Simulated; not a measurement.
Run on Na₃BrO (Pm-3m, 5 atoms in the cell): zone-centre phonon calculation.

Method of the run: LDA (PW92), default PAW files made with PBE (plane waves).

```xyz
5
Lattice="4.5105 0.0000 0.0000 0.0000 4.5105 0.0000 0.0000 0.0000 4.5105" Properties=species:S:1:pos:R:3 pbc="T T T"
Na     0.0000     2.2552     2.2552
Na     2.2552     0.0000     2.2552
Na     2.2552     2.2552     0.0000
Br     0.0000     0.0000     0.0000
O      2.2552     2.2552     2.2552
```

Reference input (self-consistent single point, DFT, LDA (PW92), plane waves, default PAW files made with PBE): basis.ecutwfc = 420 eV; kpoints.mp_grid.grid = 6 6 6; hamiltonian.xc = lda; hamiltonian.pseudopotentials = {kind: paw} (the program's default PAW files); scf.occupations.method = fermi_dirac; scf.occupations.width = 0.02 eV. This run's input differs from it in these lines:

Input:
```diff
@@ -13,3 +13,3 @@
 basis:
-  ecutwfc: 420.0
+  ecutwfc: 210.0
 kpoints:
@@ -20,7 +20,7 @@
 scf:
-  occupations: { method: fermi_dirac, width: 0.02 }
-output:
-  forces: true
-  eigenvalues: true
-  stress: true
+  occupations: { method: fixed }
+phonons:
+  method: dfpt
+  dielectric: true
+  rigid_motions: translations
```

Output, abridged:

```
SCF iter   1: F=—  HF=-7642.715157 eV  |F-HF|=—  |Δ(HF+E_count)|=         —  Δρ=7.79e-2  dr2=3.02e0  ethr=1.77e-3  ⟨swp⟩=5.0  Hψ=7990  notcnv=0  defer=187
all-band conjugate gradients solve this SCF's bands
preconditioner: auto → Resta (q_TF=auto, 2.376 Å⁻¹)
SCF iter   2: F=—  HF=-7641.856023 eV  |F-HF|=—  |Δ(HF+E_count)|=   8.59e-1  Δρ=3.12e-2  dr2=8.71e-1  ethr=1.77e-3  ⟨swp⟩=2.3  Hψ=4538  notcnv=0  defer=150
   [... lines left out ...]
SCF iter   6: F=—  HF=-7641.635092 eV  |F-HF|=—  |Δ(HF+E_count)|=   2.33e-5  Δρ=6.10e-5  dr2=4.55e-6  ethr=3.13e-7  ⟨swp⟩=2.0  Hψ=2280  notcnv=0  defer=87
SCF iter   7: F=—  HF=-7641.635090 eV  |F-HF|=—  |Δ(HF+E_count)|=   1.19e-6  Δρ=1.32e-5  dr2=2.15e-7  ethr=1.14e-8  ⟨swp⟩=2.0  Hψ=2105  notcnv=0  defer=86
SCF iter   8: F=—  HF=-7641.635091 eV  |F-HF|=—  |Δ(HF+E_count)|=   3.09e-7  Δρ=1.60e-6  dr2=2.71e-9  ethr=5.38e-10  ⟨swp⟩=2.0  Hψ=2608  notcnv=0  defer=86
SCF iter   9: F=-7641.635091 eV  HF=-7641.635091 eV  |F-HF|=9.09e-13  |Δ(HF+E_count)|=  1.32e-10  Δρ=1.66e-7  dr2=2.11e-11  ethr=1.00e-12  ⟨swp⟩=10.1  Hψ=11494  notcnv=0
SCF 1 converged in 9 iterations: F = -7641.635091 eV  dr2 = 2.11e-11
DFPT response loops at Γ: preconditioner auto → Resta (q_TF=auto, 2.376 Å⁻¹)  ε∞=5.6 (no band partly filled) …
── the response to a field inside a basis, on 6×6×6 k-points: an SCF that follows is theirs, and a resumed run solves both again ──
Crystal: 5 atoms, lattice volume = 91.762 Å³
Bands: 21, of which v1, the nominal top of the filled ones, is band 20 counted from 1 (19 counted from 0)
k-points: 10 of 216
Initial density: handed on by an earlier stage of this run
Initial wavefunctions: pseudopotential atomic-orbital guess (no wavefunctions were taken with the density)
Eigensolver: Dense (10 Hₖ)
   [... lines left out ...]
Free energy (F): -7641.635091 eV
Fermi energy:    3.419461 eV
   [... lines left out ...]
        454.01      1             6.8359
  optical modes at Γ + LO–TO along q̂ = [0.0000, 0.0000, 1.0000]:
      ω (cm⁻¹)  modes    IR ((D/Å)²/amu)
         83.30      2             3.3879
        105.80      3             0.0000
        119.87      1             0.6247
        231.12      2             4.0340
        256.14      1             1.3793
        404.30      2            10.2581
        454.01      1             6.8359
```

The run's two self-consistent cycles took 16 iterations in all, 9 of them in the first.

Summary of the result:
| Item | Result |
|---|---|
| Free energy E − TS (on the zero of these files) | -7641.6351 eV |
| Top of the valence band (on the code's own zero) | 3.42 eV |
| Gap on the k-point mesh | 1.92 eV |
| Zone-centre frequencies (cm⁻¹; negative means imaginary) | 0, 0, 0, 83, 83, 83, 106, 106, 106, 231, 231, 231, 404, 404, 404 |
| ε∞ at this k-point mesh, which may be far from converged in small-gap cells (xx, yy, zz) | 3.30, 3.30, 3.30 |
| Born charges at this mesh (mean of the diagonal, e) | Na 1.04, Na 1.04, Na 1.04, Br -1.24, O -1.88 |

The starting cell comes from a database of computed structures (which also holds hypothetical and non-ambient phases and stackings), without a prior relaxation at this level. Its lattice was rescaled by up to half a per cent. The cutoff is half the default of 420 eV, so the total energy is far from converged (the reference input gives -7653.5234 eV), and the frequencies, ε∞ and Born charges may be off too. The frequencies listed for the zone centre hold no LO-TO term.

Cost on one core of a shared machine: roughly 80 s.
